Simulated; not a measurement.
Base system: Nb5Si3 (space group P6_3/mcm, No. 193).

```xyz
16
Lattice="7.5075 0.0000 0.0000 -3.7538 6.5017 0.0000 0.0000 0.0000 5.2235" Properties=species:S:1:pos:R:3 pbc="T T T"
Nb     5.6356     0.0000     3.9176
Nb     1.8720     0.0000     1.3059
Nb     2.8178     4.8805     1.3059
Nb     0.9360     1.6212     3.9176
Nb    -2.8178     4.8805     3.9176
Nb    -0.9360     1.6212     1.3059
Nb     3.7538     2.1672     2.6118
Nb     0.0000     4.3345     2.6118
Nb     0.0000     4.3345     0.0000
Nb     3.7538     2.1672     0.0000
Si     4.5526     0.0000     1.3059
Si     2.9549     0.0000     3.9176
Si     2.2763     3.9427     3.9176
Si     1.4775     2.5590     1.3059
Si    -2.2763     3.9427     1.3059
Si    -1.4775     2.5590     3.9176
```

Cartesian axes are those of the cell as printed.

Computed with DFT with PBEsol, PAW potentials and a 420 eV plane-wave cutoff, no spin-orbit coupling.

For the base:

```
Item                                Value
-----------------------------  ----------
Pressure                          0.0 GPa
Shortest interatomic distance  4.893 bohr
```

It is then changed as follows: tensor shear ε_xz = −2.79 % (engineering shear γ = -0.0558), atoms relaxed at fixed cell.

Question: How does this affect the pressure?

Answer: The pressure (mean of the normal stresses, compression positive) goes from zero to 0.2 GPa.

Question: How does this affect the energy relative to the base?

Answer: The energy goes up by 1.6 meV/atom.

Question: How does this affect the largest internal atomic displacement?

Answer: The largest internal atomic displacement is 0.185 Å.

Question: What happens to the shortest interatomic distance?

Answer: The shortest interatomic distance increases by 0.007 bohr to 4.900 bohr.

Without a gap, meshes like the base's 6×6×7 leave anisotropic stresses uncertain by several tenths of a GPa, and small strain energies with them. The cells carry an imposed strain or load. No phonon test of stability was made. The base was relaxed within its hexagonal symmetry. The large atomic displacement and the energy rise, too small for the shear stress that remains, suggest that it is unstable against a distortion that the shear lets in, so these changes are not a plain elastic response. The final runs are not spin-polarised.
